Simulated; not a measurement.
CsCl-type CoGa, treated with HSE06 (plane waves, PAW).

Run with plane-wave cutoff 520 eV, 12×12×12 k mesh, Fermi–Dirac smearing of the program's default width, no spin polarisation, scalar-relativistic PAW data made under PBE.

Computed at the level's own relaxed cell.

Elastic tensor (GPa, Voigt notation, ions relaxed):

```
  315.3   147.7   147.7     0.0     0.0     0.0
  147.7   315.3   147.7     0.0     0.0     0.0
  147.7   147.7   315.3     0.0     0.0     0.0
    0.0     0.0     0.0   118.2     0.0     0.0
    0.0     0.0     0.0     0.0   118.2     0.0
    0.0     0.0     0.0     0.0     0.0   118.2
```

Worked from these constants: the tetragonal shear constant is C′ = (C11 − C12)/2 = 83.8 GPa against C44 = 118.2 GPa, so the tetragonal shear is the softer. The Zener ratio C44/C′ is 1.41 (1 for an isotropic solid), and the Cauchy pressure C12 − C44 is 29.5 GPa. With C11 + 2C12 = 610.7 GPa all three Born conditions hold; they don't test modes at the zone boundary.

Note: hybrids on metals are sensitive to the k mesh.

Computed values are for the static lattice.

The program is a code for electronic structure.
